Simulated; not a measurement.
## Response to strain and stress in BaH2

Consider BaH₂ (space group P-3m1, No. 164; a = 4.036 Å, c = 3.459 Å). Axes: x lies along a and z along c of the hexagonal cell.

Atoms relax in every strained cell; under biaxial strain the out-of-plane vector relaxes, under stress the whole cell.

Levels (PAW): PBE-D3(BJ) (420 eV, without spin-orbit coupling); r2SCAN+rVV10 (500 eV, no SOC).

The base cell above is that of PBE-D3(BJ); each level relaxes its own structures.

```tsv
case	band gap, PBE-D3(BJ)	band gap, r2SCAN+rVV10
biaxial strain −2.23 %, plane normal [001]	0.48 eV	0.94 eV
biaxial strain −1.78 %, plane normal [001]	0.53 eV	0.98 eV
biaxial strain −1.49 %, plane normal [001]	0.56 eV	1.01 eV
biaxial strain +0.50 %, plane normal [001]	0.75 eV	1.19 eV
biaxial strain +0.61 %, plane normal [001]	0.76 eV	1.20 eV
biaxial strain +2.96 %, plane normal [001]	0.99 eV	1.39 eV
biaxial strain +4.56 %, plane normal [001]	1.13 eV	1.49 eV
isotropic strain +4.11 %	1.03 eV	1.43 eV
strain tensor (xx, yy, zz, yz, xz, xy) = (−0.86, −1.02, −0.05, +0.33, −0.26, −0.49) %	0.63 eV	1.09 eV
5 GPa uniaxial compression along z	0.35 eV	0.85 eV
1 GPa uniaxial compression along z	0.61 eV	1.06 eV
```

PBE-D3(BJ) lies below r2SCAN+rVV10 in every row, by 0.36 eV to 0.50 eV. They put the cases in the same order.

Only the symmetry that the load breaks is released, and stability is untested. The cell may lie outside the range where this phase exists. The base is a generated model structure; BaH2 need not exist in this form.
